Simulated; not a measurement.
A periodic model of molten Al₃₀O₄₈H₆: The frame is taken from the liquid, at a set temperature of 3000 K (mean kinetic temperature of the stretch 2910 K), run with the CHGNet potential and a short-range wall. O atoms were pushed apart under 1.9 Å during the dynamics, to hinder bonds among them. The volume is set by the preparation, not predicted. It is a model cell: composition and starting density were chosen by hand, and all elements were melted together. The stretch lasted under a few ps.

```
Al5HO8
1.0
    9.62047     0.00000     0.00000
    0.00000     9.62047     0.00000
    0.00000     0.00000     9.62047
Al O H
30 48 6
Direct
  0.22960   0.69469   0.30767
  0.46633   0.17113   0.96592
  0.55474   0.80248   0.47235
  0.76434   0.64826   0.68580
  0.25423   0.77038   0.03989
  0.56930   0.41550   0.88579
  0.12137   0.18094   0.97674
  0.45943   0.12696   0.64422
  0.43791   0.62190   0.72816
  0.80214   0.15714   0.01211
  0.97311   0.31190   0.20866
  0.94562   0.54131   0.11357
  0.66052   0.35186   0.18377
  0.61972   0.90795   0.77328
  0.78085   0.64351   0.95821
  0.07612   0.63659   0.83616
  0.25465   0.34514   0.16498
  0.45080   0.56219   0.10151
  0.28007   0.35100   0.74962
  0.95386   0.38707   0.77358
  0.21004   0.12117   0.56405
  0.05886   0.90028   0.48691
  0.81368   0.76512   0.31490
  0.02285   0.57826   0.47376
  0.75619   0.22936   0.47742
  0.87905   0.08810   0.66169
  0.79891   0.04197   0.25674
  0.43564   0.48450   0.43063
  0.54744   0.92769   0.15577
  0.11767   0.01590   0.22169
  0.92453   0.55061   0.92106
  0.27401   0.60997   0.13358
  0.12393   0.73710   0.46105
  0.04344   0.02341   0.63351
  0.14007   0.48033   0.81615
  0.61635   0.19228   0.59320
  0.63840   0.24421   0.01795
  0.52082   0.76188   0.67949
  0.53819   0.05498   0.85371
  0.41151   0.67297   0.36806
  0.12951   0.98727   0.01178
  0.27957   0.43937   0.36830
  0.36491   0.49169   0.61310
  0.73791   0.20357   0.29642
  0.68092   0.48242   0.76363
  0.24456   0.72468   0.79263
  0.48028   0.38052   0.23933
  0.47551   0.75624   0.03956
  0.07617   0.74409   0.98542
  0.77528   0.94997   0.75557
  0.43492   0.55186   0.88056
  0.23341   0.87024   0.19961
  0.95727   0.60658   0.64105
  0.71297   0.43578   0.45770
  0.33255   0.25375   0.60446
  0.94347   0.91365   0.31035
  0.14640   0.20975   0.75464
  0.63316   0.52499   0.07395
  0.94149   0.21180   0.91095
  0.51065   0.96942   0.47354
  0.04310   0.39365   0.46537
  0.42948   0.09321   0.15515
  0.81096   0.70252   0.12136
  0.70354   0.73348   0.84404
  0.70607   0.00535   0.08253
  0.81150   0.41012   0.12357
  0.15866   0.19558   0.16789
  0.81310   0.02970   0.49959
  0.93755   0.11058   0.14476
  0.66552   0.86865   0.31052
  0.74996   0.75351   0.51401
  0.17438   0.01886   0.40425
  0.32220   0.00298   0.66390
  0.91790   0.60732   0.31571
  0.29369   0.29983   0.99889
  0.87696   0.28768   0.63829
  0.08897   0.44478   0.14589
  0.46285   0.28617   0.81778
  0.97784   0.33902   0.53759
  0.25944   0.84462   0.80168
  0.34828   0.05345   0.21479
  0.58496   0.98599   0.53324
  0.08819   0.91824   0.97248
  0.82117   0.46674   0.44414
```

All values below come from PBE, scalar-relativistic without spin-orbit coupling (plane waves to 420 eV, PAW). Sampling: the zone centre alone; Fermi-Dirac width 0.1 eV; no spin polarisation.

What static pressure (without the ions' kinetic part) does the frame have on this sampling and cutoff?

16.8 kbar

What forces act on the atoms?


| atom | Fx | Fy | Fz |
|---|---|---|---|
| Al1 | 2.84 | -0.03 | -0.34 |
| Al2 | -0.83 | 0.66 | 0.30 |
| Al3 | 0.97 | -3.38 | -0.31 |
| Al4 | -0.76 | -0.25 | -2.01 |
| Al5 | 0.69 | -0.13 | -0.97 |
| Al6 | 0.49 | 1.23 | -0.08 |
| Al7 | 0.77 | -1.09 | -3.91 |
| Al8 | 0.06 | 0.63 | 1.56 |
| Al9 | -3.85 | -0.67 | -1.55 |
| Al10 | -1.05 | -2.15 | -0.50 |
| Al11 | -0.13 | -1.96 | 0.68 |
| Al12 | -1.62 | 4.96 | 1.43 |
| Al13 | -3.43 | 0.31 | 0.84 |
| Al14 | -4.40 | -2.52 | 2.77 |
| Al15 | -3.62 | -0.28 | 4.34 |
| Al16 | 0.74 | 3.30 | -0.05 |
| Al17 | 1.85 | 4.00 | 4.45 |
| Al18 | 1.56 | 2.36 | -1.27 |
| Al19 | 0.07 | 0.58 | 0.24 |
| Al20 | 1.80 | -0.74 | 1.25 |
| Al21 | -0.81 | -1.51 | 3.60 |
| Al22 | -1.99 | 3.11 | 0.15 |
| Al23 | 1.42 | -1.66 | -1.03 |
| Al24 | -0.23 | -0.70 | -0.83 |
| Al25 | -2.96 | 0.55 | 2.97 |
| Al26 | -1.41 | -2.19 | 0.95 |
| Al27 | 0.62 | -4.02 | 1.38 |
| Al28 | -1.10 | -0.26 | 0.46 |
| Al29 | 1.14 | -1.85 | -1.54 |
| Al30 | -1.56 | -1.49 | -0.28 |
| O31 | 0.30 | -2.44 | -1.52 |
| O32 | 0.13 | -0.30 | 0.98 |
| O33 | 0.88 | -1.97 | -0.85 |
| O34 | 1.20 | -2.05 | -1.60 |
| O35 | 0.50 | -4.84 | -1.67 |
| O36 | 0.70 | 0.01 | -0.68 |
| O37 | -0.63 | 2.13 | 0.09 |
| O38 | 1.80 | 3.20 | -3.08 |
| O39 | -0.35 | -3.33 | -1.17 |
| O40 | 2.62 | 0.85 | 1.62 |
| O41 | 4.53 | 8.89 | 2.98 |
| O42 | -3.51 | -0.27 | -3.32 |
| O43 | 2.14 | 2.51 | 0.47 |
| O44 | -0.76 | 2.48 | -0.68 |
| O45 | 2.42 | 1.30 | -0.88 |
| O46 | 1.46 | 4.24 | 0.23 |
| O47 | 0.67 | 1.22 | -0.70 |
| O48 | -1.27 | 3.20 | 2.23 |
| O49 | 0.14 | -0.59 | 0.49 |
| O50 | 6.59 | 4.35 | -1.37 |
| O51 | 0.39 | -2.91 | 4.72 |
| O52 | 0.63 | -2.28 | 1.38 |
| O53 | -1.54 | -0.05 | 3.00 |
| O54 | 2.78 | -0.70 | -1.09 |
| O55 | 0.06 | -1.03 | -3.95 |
| O56 | 0.61 | -0.86 | -0.12 |
| O57 | 0.01 | 2.12 | 2.68 |
| O58 | -3.08 | -0.72 | -2.19 |
| O59 | -0.45 | 2.12 | -0.65 |
| O60 | -3.39 | 1.53 | -0.70 |
| O61 | -1.83 | -1.60 | -0.26 |
| O62 | 0.07 | -2.74 | 0.62 |
| O63 | 1.54 | 0.26 | 0.69 |
| O64 | -0.60 | 2.07 | -3.22 |
| O65 | 0.26 | -0.01 | 1.46 |
| O66 | 7.55 | -2.45 | 1.58 |
| O67 | -1.53 | -1.17 | 2.22 |
| O68 | 0.09 | 3.52 | -1.88 |
| O69 | -1.04 | 2.33 | 1.45 |
| O70 | -2.37 | 0.95 | -2.66 |
| O71 | -1.40 | -1.82 | 0.48 |
| O72 | 0.20 | 1.91 | -0.43 |
| O73 | 0.20 | -0.15 | -0.17 |
| O74 | 1.94 | -0.74 | 1.45 |
| O75 | 0.46 | -1.38 | -1.61 |
| O76 | 0.19 | -1.54 | -0.11 |
| O77 | -0.62 | -2.30 | 0.38 |
| O78 | -0.97 | 0.52 | -0.13 |
| H79 | 0.96 | 0.86 | -0.97 |
| H80 | -0.48 | -3.62 | -1.73 |
| H81 | 1.72 | 0.99 | -1.51 |
| H82 | 3.05 | 1.99 | 0.78 |
| H83 | -4.44 | -6.12 | -3.65 |
| H84 | -3.79 | -0.34 | -0.14 |
(forces in eV/Å)
